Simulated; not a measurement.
Start from Pd in the fcc (Cu type) structure (space group Fm-3m, No. 225; relaxed with 0.1 eV smearing).

```xyz
1
Lattice="0.0000 1.9389 1.9389 1.9389 0.0000 1.9389 1.9389 1.9389 0.0000" Properties=species:S:1:pos:R:3 pbc="T T T"
Pd     0.0000     0.0000     0.0000
```

Cartesian axes are those of the cell as printed.

Method: PBEsol (PAW; 420 eV plane waves; no spin-orbit coupling).

Base values:

```
Property                         Value
-----------------------------  -------
Shortest interatomic distance  2.742 Å
```

The change: the cell is compressed by 1.00 % along z with no lateral relaxation; the atoms relax in the strained cell.

Problem. How does this affect the stress?

Solution. The stress (xx, yy, zz, yz, xz, xy; compression positive) comes out as (1.9, 1.9, 2.5, 0.0, 0.0, 0.0) GPa.

Problem. Predict the new energy relative to the base.

Solution. The energy increases by 1.1 meV/atom.

Problem. Predict the new shortest interatomic distance.

Solution. The shortest interatomic distance shrinks by 0.014 Å, from 2.742 Å to 2.728 Å.

No phonon test of stability was made. The final runs are not spin-polarised.
